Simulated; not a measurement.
Consider the energy of the free Ru(0001) sheet (cell A) over Ru (hcp, P6₃/mmc). Reaction: 2 Ru (hcp) → cell A. Negative: the products are lower in energy. The value is per atom of the right-hand side.

Cell A: a sheet of composition Ru2 laid out as a (0001) plane of Ru (hcp, P6₃/mmc), 2 atoms, hexagonal cell of 2.72 Å (6.4 Å²), symmetry P-3m1, 2.0 Å thick under 16 Å of vacuum, in-plane vectors held at the crystal's; planes from bottom to top: Ru × 2; all atoms within 0.5 Å of the crystal's sites, so no reconstruction; a model cell; spin state with PBE: run without spin, k-point mesh 20×20×1.
```yaml
crystal:
  lattice:
    - [2.72194, 0.00000, 0.00000]
    - [1.36097, 2.35727, 0.00000]
    - [0.00000, 0.00000, 18.15541]
  atoms:
    - { symbol: Ru, position: [0.66667, 0.66667, 0.44513] }
    - { symbol: Ru, position: [0.00000, 0.00000, 0.55487] }
```

Reference: Ru (hcp, P6₃/mmc), 2 atoms in the cell, a perfect crystal on lattice vectors that match the other cells'; spin state with PBE: run without spin, k-point mesh 20×20×11 on the run's own vectors.

Computed with an electronic-structure code (plane waves, PAW), the program's default PAW set, cutoff 420 eV, 500 eV for r2SCAN. The structures are at rest with PBE, within the held lattices; other levels are single points on them. Neutral cells; Fermi-Dirac smearing of at most 0.10 eV in the solids, energies taken to zero width. The lattices are those relaxed with PBE or held as stated, so at other levels the solids can be strained, which adds to the spread. A dispersion term (D3(BJ), or D4 for r2SCAN) was computed beside these levels and is taken off wherever the name lacks it. No zero-point or thermal terms. Cell A has symmetry P-3m1 and got no random move, so less symmetric positions, which may lie lower, weren't tried.

Task: Estimate the value that r2SCAN returns for this input.

Result: 1102 meV/atom, for 2 Ru (hcp) → cell A.

Task: How does the value move with the functional?

Result: 
```tsv
Functional	value (meV/atom)	less r2SCAN
PBE	1019	-83
```

The levels span 83 meV/atom, from PBE (1019) to r2SCAN (1102).

The program is a code for electronic structure.
